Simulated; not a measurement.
**A computed series for GaN: response to strain**

The reference is GaN in the wurtzite structure (space group P6_3mc, No. 186).

```
CELL_PARAMETERS angstrom
      3.21837     0.00000     0.00000
     -1.60918     2.78719     0.00000
      0.00000     0.00000     5.24320
ATOMIC_POSITIONS crystal
  Ga 0.33333 0.66667 0.00014
  Ga 0.66667 0.33333 0.50014
  N  0.33333 0.66667 0.37686
  N  0.66667 0.33333 0.87686
```

Cartesian axes are those of the cell as printed.

Strains are applied to the cell and any free atomic positions relax.

Calculations: unnamed code, PBE, PAW, cutoff 420 eV, spin-orbit coupling left out.

Candidates:
(a) uniaxial strain ε_xx = −3.00 %
(b) uniaxial strain ε_xx = −0.60 %
(c) uniaxial strain ε_xx = −2.40 %
(d) uniaxial strain ε_xx = −1.20 %
(e) uniaxial strain ε_xx = −1.80 %

Notes on the quantities. energy relative to the base: free energy F.

### Question
Order them by energy relative to the base, highest first.

### Answer
(a) uniaxial strain ε_xx = −3.00 % (+11 meV/atom), (c) uniaxial strain ε_xx = −2.40 % (+7.1 meV/atom), (e) uniaxial strain ε_xx = −1.80 % (+4.0 meV/atom), (d) uniaxial strain ε_xx = −1.20 % (+1.8 meV/atom), (b) uniaxial strain ε_xx = −0.60 % (+0.5 meV/atom)

No phonon test of stability was made.
